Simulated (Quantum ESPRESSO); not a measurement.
Output of a Quantum ESPRESSO run (abridged):

```
     G-vector sticks info
     --------------------
     sticks:   dense  smooth     PW     G-vecs:    dense   smooth      PW
     Sum        1553     785    265                30819    10959    2123

     bravais-lattice index     =            5
     lattice parameter (alat)  =      10.4750  a.u.
     unit-cell volume          =     318.9334 (a.u.)^3
     number of atoms/cell      =            4
     number of atomic types    =            3
     number of electrons       =        35.00
     number of Kohn-Sham states=           22
     kinetic-energy cutoff     =      40.0000  Ry
     charge density cutoff     =     320.0000  Ry
     scf convergence threshold =      1.0E-09
     mixing beta               =       0.3000
     number of iterations used =            8  plain     mixing
     Exchange-correlation= SLA  PW   PSX  PSC
                           (   1   4  10   8   0   0   0)
     Hubbard projectors: ortho-atomic
     Hubbard parameters of DFT+U (Dudarev formulation) in eV:
     U(Mo-4d) =  4.3800

     crystal axes: (cart. coord. in units of alat)
               a(1) = (   0.291671  -0.168396   0.941579 )
               a(2) = (   0.000000   0.336792   0.941579 )
               a(3) = (  -0.291671  -0.168396   0.941579 )

     reciprocal axes: (cart. coord. in units 2 pi/alat)
               b(1) = (  1.714263 -0.989730  0.354015 )
               b(2) = (  0.000000  1.979460  0.354015 )
               b(3) = ( -1.714263 -0.989730  0.354015 )

     ./na_pbesol_v1.5.uspp.F.UPF
     Pseudo is Ultrasoft, Zval =  9.0
     Using radial grid of  819 points,  5 beta functions with:
     Q(r) pseudized with  8 coefficients,  rinner =    1.250   1.250   1.250
                                                       1.250   1.250

     ./mo_pbesol_v1.uspp.F.UPF
     Pseudo is Ultrasoft + core correction, Zval = 14.0
     Using radial grid of  889 points,  6 beta functions with:
   [... lines left out ...]
         4        O      tau(   4) = (   0.0000000   0.0000000   2.0759021  )

     number of k points=    32  Gaussian smearing, width (Ry)=  0.0007
                       cart. coord. in units 2pi/alat
        k(    1) = (   0.0000000   0.0000000   0.0000000), wk =   0.0046296
        k(    2) = (  -0.2857104  -0.1649550   0.0590025), wk =   0.0277778
        k(    3) = (  -0.5714209  -0.3299100   0.1180051), wk =   0.0277778
   [... 29 lines left out ...]

     Dense  grid:    30819 G-vectors     FFT dimensions: (  60,  60,  60)

     Smooth grid:    10959 G-vectors     FFT dimensions: (  45,  45,  45)

     Initial potential from superposition of free atoms

     starting charge      34.9926, renormalised to      35.0000

     STARTING HUBBARD OCCUPATIONS:

     =================== HUBBARD OCCUPATIONS ===================
     ------------------------ ATOM    2 ------------------------
     Tr[ns(  2)] (up, down, total) =   4.00000  0.00000  4.00000
     Atomic magnetic moment for atom   2 =   4.00000
     SPIN  1
     eigenvalues:
       0.800  0.800  0.800  0.800  0.800
     SPIN  2
     eigenvalues:
       0.000  0.000  0.000  0.000  0.000

     Number of occupied Hubbard levels =    4.0000

     Atomic wfc used for Hubbard projectors are orthogonalized
     Self-consistent Calculation

     iteration #  1     ecut=    40.00 Ry     beta= 0.30
     Davidson diagonalization with overlap
     ethr =  1.00E-02,  avg # of iterations =  2.3

     =================== HUBBARD OCCUPATIONS ===================
     ------------------------ ATOM    2 ------------------------
     Tr[ns(  2)] (up, down, total) =   3.52020  0.47901  3.99921
     Atomic magnetic moment for atom   2 =   3.04119
     SPIN  1
     eigenvalues:
       0.289  0.289  0.978  0.982  0.982
     SPIN  2
     eigenvalues:
       0.053  0.058  0.058  0.155  0.155

     Number of occupied Hubbard levels =    3.9992

     negative rho (up, down):  0.000E+00 1.127E-04

     total energy              =    -298.74340650 Ry
     estimated scf accuracy    <       0.76557862 Ry

     total magnetization       =     3.00 Bohr mag/cell
     absolute magnetization    =     3.14 Bohr mag/cell

     iteration #  2     ecut=    40.00 Ry     beta= 0.30
     Davidson diagonalization with overlap
     ethr =  2.19E-03,  avg # of iterations =  2.0

   [... lines left out ...]
     absolute magnetization    =     3.01 Bohr mag/cell

   [... 8 blocks of this kind left out ...]

     iteration # 12     ecut=    40.00 Ry     beta= 0.30
     Davidson diagonalization with overlap
     ethr =  6.39E-11,  avg # of iterations =  2.0

     negative rho (up, down):  0.000E+00 1.931E-03

     total energy              =    -298.90056854 Ry
     estimated scf accuracy    <          5.6E-09 Ry

     total magnetization       =     3.00 Bohr mag/cell
     absolute magnetization    =     3.02 Bohr mag/cell

     iteration # 13     ecut=    40.00 Ry     beta= 0.30
     Davidson diagonalization with overlap
     ethr =  1.60E-11,  avg # of iterations =  2.1

     negative rho (up, down):  0.000E+00 1.931E-03

     Magnetic moment per site  (integrated on atomic sphere of radius R)
     atom   1 (R=0.180)  charge=  8.0215  magn=  0.0012
     atom   2 (R=0.160)  charge=  9.8361  magn=  1.8013
     atom   3 (R=0.160)  charge=  5.8546  magn=  0.0644
     atom   4 (R=0.160)  charge=  5.8546  magn=  0.0644
     End of self-consistent calculation

     =================== HUBBARD OCCUPATIONS ===================
     ------------------------ ATOM    2 ------------------------
     Tr[ns(  2)] (up, down, total) =   3.59567  0.76178  4.35745
     Atomic magnetic moment for atom   2 =   2.83390
     SPIN  1
     eigenvalues:
       0.311  0.311  0.988  0.993  0.993
     SPIN  2
     eigenvalues:
       0.087  0.092  0.092  0.245  0.245

     Number of occupied Hubbard levels =    4.3574

 ------ SPIN UP ------------

          k = 0.0000 0.0000 0.0000 (  1375 PWs)   bands (ev):

   -50.7070 -39.9909 -24.9443 -24.7517 -24.7517 -12.1560 -12.0370 -12.0370
    -7.9802  -6.5958   3.4894   5.1093   5.1093   8.2325   8.2733   8.2733
     8.4032   8.4032  10.5419  13.1543  15.5255  15.5255

          k =-0.2857-0.1650 0.0590 (  1363 PWs)   bands (ev):

   -50.6954 -39.9881 -24.9257 -24.8484 -24.7717 -12.1444 -12.0780 -12.0444
    -7.7085  -6.7159   3.9417   4.9047   5.4906   6.6658   7.2066   8.2648
     9.1728   9.4105  10.5582  13.9715  15.0827  15.4880

   [... 30 blocks of this kind left out ...]

 ------ SPIN DOWN ----------

          k = 0.0000 0.0000 0.0000 (  1375 PWs)   bands (ev):

   -48.9684 -39.9869 -22.9730 -22.8982 -22.8982 -12.1560 -12.0377 -12.0377
    -7.7625  -6.4643   5.3422   6.0450   6.0450   8.3890   8.3890   8.4128
    13.6042  14.2554  14.2554  15.4345  16.7488  16.7488

          k =-0.2857-0.1650 0.0590 (  1363 PWs)   bands (ev):

   -48.9626 -39.9846 -22.9990 -22.9496 -22.9182 -12.1433 -12.0775 -12.0449
    -7.5090  -6.5725   5.6553   6.0242   6.2049   7.4410   8.1360   8.5170
    13.9995  14.6322  14.7070  15.3961  16.2899  16.7231

   [... 30 blocks of this kind left out ...]

     the Fermi energy is    12.4450 ev

!    total energy              =    -298.90056856 Ry
     estimated scf accuracy    <          1.4E-10 Ry
     smearing contrib. (-TS)   =      -0.00000000 Ry
     internal energy E=F+TS    =    -298.90056856 Ry

     The total energy is F=E-TS. E is the sum of the following terms:
     one-electron contribution =    -114.89470167 Ry
     hartree contribution      =      75.05067190 Ry
     xc contribution           =     -47.93298561 Ry
     ewald contribution        =    -211.29626018 Ry
     Hubbard energy            =       0.17270700 Ry

     total magnetization       =     3.00 Bohr mag/cell
     absolute magnetization    =     3.02 Bohr mag/cell

     convergence has been achieved in  13 iterations

     negative rho (up, down):  0.000E+00 1.931E-03

     Forces acting on atoms (cartesian axes, Ry/au):

     atom    1 type  1   force =     0.00000000    0.00000000    0.00000000
     atom    2 type  2   force =     0.00000000    0.00000000    0.00000000
     atom    3 type  3   force =     0.00000000   -0.00000000    0.00033797
     atom    4 type  3   force =     0.00000000    0.00000000   -0.00033797

     Total force =     0.000478     Total SCF correction =     0.000007

     negative rho (up, down):  0.000E+00 1.931E-03
          total   stress  (Ry/bohr**3)                   (kbar)     P=       15.38
   0.00008304   0.00000000  -0.00000000           12.22        0.00       -0.00
  -0.00000000   0.00008304   0.00000000           -0.00       12.22        0.00
   0.00000000   0.00000000   0.00014754            0.00        0.00       21.70

   JOB DONE.
```

Problem. What input produced this log?

Solution. Other spellings and defaults could give the same log, and not every line can be read from it. The input that was run (DFT, PBEsol+U, plane waves, GBRV 1.5 ultrasoft (PBESOL) pseudopotentials):

```fortran
&control
   calculation = 'scf'
   prefix = 'pwscf'
   outdir = './out'
   pseudo_dir = './'
   tprnfor = .true.
   tstress = .true.
/
&system
   ibrav = 5
   celldm(1) = 10.47504207
   celldm(4) = 0.8298565326
   nat = 4
   ntyp = 3
   ecutwfc = 40
   ecutrho = 320
   occupations = 'smearing'
   smearing = 'gauss'
   degauss = 0.000734986
   nspin = 2
   starting_magnetization(2) = 0.143
/
&electrons
   conv_thr = 1.0d-9
   mixing_beta = 0.3
/
ATOMIC_SPECIES
Na    22.9898  na_pbesol_v1.5.uspp.F.UPF
Mo    95.9500  mo_pbesol_v1.uspp.F.UPF
O     15.9990  o_pbesol_v1.2.uspp.F.UPF
ATOMIC_POSITIONS angstrom
Na    0.00000000    0.00000000    7.82897550
Mo    0.00000000    0.00000000    0.00000000
O     0.00000000    0.00000000    4.15090715
O     0.00000000    0.00000000   11.50704385
K_POINTS automatic
6 6 6  0 0 0
HUBBARD {ortho-atomic}
U Mo-4d 4.38
```

The starting cell comes from a database of computed structures (which also holds hypothetical and non-ambient phases and stackings), without a prior relaxation at this level. With one magnetic atom in the cell only a parallel order is possible. With U or open f shells several self-consistent states can exist.
